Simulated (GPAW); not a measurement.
A short convergence ladder for Zn (P-3m1, 2 atoms in the cell)

```yaml
crystal:
  lattice:
    - [1.33665, -2.31515, 0.00000]
    - [1.33665, 2.31515, 0.00000]
    - [0.00000, 0.00000, 4.97475]
  atoms:
    - { symbol: Zn, position: [0.33333, 0.66667, 0.26005] }
    - { symbol: Zn, position: [0.66667, 0.33333, 0.75000] }
```

Base method: PBE, LCAO dzp, GPAW PAW datasets PBE (gpaw-data 1.0.1) (GPAW).

Base settings: mode = lcao; h = 0.2 Å; basis = dzp; xc = PBE; kpts = 7 7 3; mesh shift (steps) = 0 0 0; occupations.name = methfessel-paxton; occupations.width = 0.1 eV; occupations.order = 0; symmetry.symmorphic = false.

Core times come from one kind of shared machine, to one figure; runs under 30 s give none.

**The k-point mesh**

Only quantities that move along the ladder and can be compared are tabulated.

```csv
kpts,free energy less the last step's (meV/atom),largest difference of a force vector from the last step's (eV/Å),core time / last (rough)
2 2 1,737.61,0.123,0.1
4 4 2,-112.17,0.019,0.4
5 5 3,33.11,0.044,0.5
7 7 3,0.00,0.000,1
```

Coarsest kpts that holds the free energy within 5 meV/atom: not settled: the last two steps still differ by 33 meV/atom, over half the tolerance, so the ladder does not show it.

Coarsest kpts that holds the forces within 0.01 eV/Å: not settled: the last two steps still differ by 0.044 eV/Å, over half the tolerance, so the ladder does not show it.

On the base run: the starting cell has typed, rounded lattice constants, without a prior relaxation at this level. Its lattice was rescaled by up to half a per cent. One atom was moved a little off its site on purpose. Values carry the incompleteness of an atom-centred basis. Without a gap this mesh is coarse (it stands for a supercell whose shortest vector is 15 Å).
